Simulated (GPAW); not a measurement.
σyz against shear in fcc Pt (space group 225): C44 (GPAW, PBEsol)

```yaml
crystal:
  lattice:
    - [0.00000, 1.96243, 1.96243]
    - [1.95851, 0.00392, 1.95851]
    - [1.95851, 1.95851, 0.00392]
  atoms:
    - { symbol: Pt, position: [0.00000, 0.00000, 0.00000] }
```

Computed with PBEsol, GPAW PAW datasets PBEsol (made by gpaw-setup) (plane waves; GPAW 25.7.0). Settings: mode = pw; ecut = 585 eV; xc = PBEsol; kpts = 38 38 38; mesh shift (steps) = 0 0 0; occupations.name = fermi-dirac; occupations.width = 0.05 eV; nbands = -5; convergence.density = 1e-06 e/electron; convergence.energy = 1e-06 eV/electron; symmetry.symmorphic = false; symmetry.tolerance = 0.0005; maxiter = 120. The cell above is the first row's. The rows shear the cubic cell: the yz and zy parts of the deformation are each γ/2. At γ = 0 the shear stress vanishes by symmetry. Stress is positive in tension. In all rows the k mesh is held.

| γ (%) | σyz (GPa) |
|---|---|
| 0.4 | 0.308 |
| 0.8 | 0.620 |
| 1.2 | 0.933 |
| 1.6 | 1.249 |
| 2.0 | 1.568 |
| 2.4 | 1.894 |
| 2.8 | ? |

### Question
Using a straight line, estimate the missing σyz at γ = 2.8 from the other rows, showing the fit.

### Answer
With u = γ - 1.4, the rows have u = -1.0000, -0.6000, -0.2000, 0.2000, 0.6000, 1.0000. Means: u 0, σyz 1.0953. About the means, the sum of products is 2.2180 and the sum of squares of u is 2.8000; the slope is their ratio. Least squares gives σyz = 1.0953 + 0.79214·u. Residuals (row less fit): 0.0048, 0.0000, -0.0039, -0.0047, -0.0026, 0.0066; standard error 0.0053 (degrees of freedom: 4). The slope of the line, 0.79214 GPa per cent, gives C44 ≈ 100 × 0.79214 = 79 GPa, for the static lattice. At the withheld row, u = 1.4000, so σyz = 1.0953 + 0.79214 × 1.4000 = 2.2043 GPa. The calculation gives 2.223 GPa, 0.0187 GPa above the prediction (1.0 % of the range of σyz in the table). The row lies outside the fitted rows, so this is an extrapolation. From the scatter of the fitted rows alone, a prediction at this place has a standard error of 0.0072 GPa, so the miss is 2.6 times that.

Carrying the step between the two nearest rows on in a straight line would have given 2.220, off by 0.003; series whose last step already gives the withheld value aren't shown. The reference cell has the volume at which an earlier scan in this program and functional put its minimum by a fit. The unstrained cell stands at a pressure of -0.05 GPa, and the constants belong to that pressure. Spin polarisation is off. Spin-orbit coupling is off. Without a gap such slopes are sensitive to mesh and smearing. Cutoffs and mesh are single choices, not tested for convergence of this quantity. Series with a scatter that would blur these digits, or in which a gap closes, are not shown. Strain series were run only where this level's volume lies within 10 % of a first guess from the measured size.
